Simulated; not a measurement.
**GaP under a change: biaxial strain −1.36 %, plane normal [001], relaxed out of plane**

Start from GaP in the zinc blende structure (space group F-43m, No. 216; a = 5.506 Å). Axes: x, y, z lie along the cube axes.

The change: biaxial strain −1.36 %, plane normal [001], relaxed out of plane (Cartesian); in-plane vectors clamped, the third vector and the atoms free.

All numbers come from PBE (PAW; 420 eV plane waves; no spin-orbit coupling), earlier PAW set. Settings: 10×10×10 k-points, 0.05 eV Fermi–Dirac smearing.

The shortest interatomic distance decreases by 0.012 Å, from 2.384 Å to 2.372 Å and the energy goes up by 3.3 meV/atom. The pressure (mean of the normal stresses, compression positive) rises by 1.27 GPa (0.01 GPa → 1.28 GPa) and the band gap drops by 0.08 eV, from 1.58 eV to 1.50 eV. The gap character goes from direct at Γ to indirect, Γ → Γ–X (87 % along) and the smallest direct gap goes up by 0.08 eV, from 1.58 eV to 1.66 eV. The electron mass goes from 0.10 mₑ (at Γ) to 1.0 mₑ along k, 0.23 mₑ across (off the special points) and the valence-band top at Γ (three highest levels, from the VBM) becomes 0.00, 0.00, -0.15 eV (base: 0.00, 0.00, 0.00 eV). The valley order (the lowest conduction-band minima on the path, energy above the VBM, named in the base's zone) changes from Γ 1.58 eV; L along ⟨111⟩ 1.58 eV; a point along ⟨100⟩, about 1.0 Å⁻¹ from Γ 1.64 eV to a point along [010], about 1.0 Å⁻¹ from Γ 1.50 eV; L along [111] 1.57 eV; Γ 1.66 eV; a point along [001], about 1.0 Å⁻¹ from Γ 1.71 eV and the out-of-plane strain comes out as +1.14 %. The ratio −ε⊥/ε∥ is 0.84 and the mean in-plane stress (compression positive) is +1.9 GPa.

Masses are band curvatures over ±0.01 Å⁻¹ around the edge. Along k means along the line from Γ to the band edge. Whether these cells are dynamically stable was not tested. The real GaP has an indirect gap at ambient pressure; PBE orders its close-lying valleys differently. k-point labels follow each cell's own Brillouin zone.
